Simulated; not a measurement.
Faces of bulk 2H WSe2 in 1x1 cells, as slabs relaxed from ideal cuts; for each face the lowest of the symmetric, stoichiometric cuts and spin starts that were computed. The slabs keep the symmetry of their cuts; real faces may buckle, or reconstruct in larger cells. No spin-orbit coupling, no Hubbard U.

Calculation: PBE with D3(BJ) dispersion (plane waves to 420 eV, PAW).

| face | cell area (Å²) | outermost plane spacing of the ideal cut (Å) | γ unrelaxed (J/m²) | γ relaxed (J/m²) | ionisation potential, top face (eV) |
|---|---|---|---|---|---|
| (0001) | 9.31 | 1.68 | 0.31 | 0.31 | – |
| (10-10) | 41.93 | 0.95 | 2.09 | [?] | 4.99 |
| (10-11) (Se ended outermost) | 42.95 | 0.56 | 2.07 | 1.87 | 4.70 |
| (11-20) | 72.63 | 1.64 | 2.36 | 2.08 | [?] |
| (11-21) | 73.22 | 0.21 | 2.34 | [?] | [?] |

Fill in the missing entries.


- (10-10), γ relaxed (J/m²): 1.89
- (11-20), ionisation potential, top face (eV): 4.80
- (11-21), γ relaxed (J/m²): 2.06
- (11-21), ionisation potential, top face (eV): 4.75
